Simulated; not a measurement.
Response to strain in ZnSnP2

Base system: ZnSnP2 in the chalcopyrite structure (space group I-42d, No. 122; a = 5.702 Å, c = 11.436 Å). Axes: x, y, z lie along a, b, c of the conventional cell.

Strains are applied to the cell and any free atomic positions relax; under biaxial strain the out-of-plane vector relaxes too; under stress the whole cell relaxes.

Computed with PBE, PAW, 420 eV (without spin-orbit coupling).

Notes on the quantities. pressure: mean of the normal stresses, compression positive.

| case | electron mass | pressure | volume per atom | space group |
|---|---|---|---|---|
| base | 0.061 mₑ along c, 0.058 mₑ across (at Γ) | 0.00 GPa | 23.24 Å³ | I-42d (No. 122) |
| biaxial strain −3.11 %, plane normal [001], relaxed out of plane | 0.085 mₑ out of plane, 0.061 mₑ in plane (at Γ) | 2.36 GPa | 22.44 Å³ | I-42d (No. 122) |
| biaxial strain +4.05 %, plane normal [001], relaxed out of plane | 0.029 mₑ out of plane, 0.050 mₑ in plane (at Γ) | -2.40 GPa | 24.19 Å³ | I-42d (No. 122) |
| isotropic strain −5.88 % | 2.7 mₑ along k, 0.23 mₑ across (off the special points) | 17.86 GPa | 19.38 Å³ | I-42d (No. 122) |
| isotropic strain −3.56 % | – | 9.05 GPa | 20.85 Å³ | I-42d (No. 122) |
| uniaxial strain ε_zz = −0.45 % | … | … | 23.14 Å³ | I-42d (No. 122) |
| tensor shear ε_xy = +3.50 % | – | 0.13 GPa | 23.21 Å³ | Fdd2 (No. 43) |
| tensor shear ε_xz = +0.71 % | 0.061 mₑ along z, 0.058 mₑ across (at Γ) | 0.01 GPa | 23.24 Å³ | C2 (No. 5) |
| uniaxial stress, 0.5 GPa tension along z | 0.062 mₑ along z, 0.056 mₑ across (at Γ) | – | 23.30 Å³ | I-42d (No. 122) |

Task: What belongs in the blanks?

Result: 
- uniaxial strain ε_zz = −0.45 %, electron mass: 0.061 mₑ (at Γ)
- uniaxial strain ε_zz = −0.45 %, pressure: 0.30 GPa

The levels and masses belong to the bands next to the band gap. Masses are band curvatures over ±0.01 Å⁻¹ around the edge. Along k means along the line from Γ to the band edge. Stability under load was not tested beyond the relaxation. Labels are those of the standard path for the cell's own space group.
